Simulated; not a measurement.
Ta2O5, response to strain

The reference is Ta2O5 (space group Pmmm, No. 47; a = 3.6700 Å, b = 3.8590 Å, c = 6.4332 Å; a cell from a computed database, its experimental status unchecked). Axes: x, y, z lie along a, b, c of the conventional cell.

Strains are applied to the cell and any free atomic positions relax; under biaxial strain the out-of-plane vector relaxes too.

Levels (PAW): PBEsol (420 eV, spin-orbit coupling left out); r2SCAN (500 eV, no spin-orbit coupling); HSE06 (420 eV, spin-orbit coupling left out).

Band gaps by level, all at the geometries relaxed with PBEsol:

```tsv
case	PBEsol	r2SCAN	HSE06
base	0.32 eV	0.64 eV	1.58 eV
biaxial strain −0.83 %, plane normal [001], relaxed out of plane	0.38 eV	0.71 eV	1.66 eV
biaxial strain +0.79 %, plane normal [001], relaxed out of plane	0.28 eV	0.58 eV	1.50 eV
isotropic strain −5.24 %	0.58 eV	0.99 eV	1.98 eV
uniaxial strain ε_zz = +1.25 %	0.34 eV	0.66 eV	1.60 eV
```

Single points use the geometry relaxed with PBEsol. HSE06 was sampled on its mesh, a few special points and the semilocal edge points, so its gap is an upper bound. With Ta present, leaving out spin-orbit coupling can change the band edges. Whether these cells are dynamically stable was not tested. Real Ta2O5 is a wide-gap insulator. The small gaps here belong to this small, high-symmetry 7-atom cell and shouldn't be read as the gap of the real oxide; PBEsol and r2SCAN also tend to give gaps that are too small.
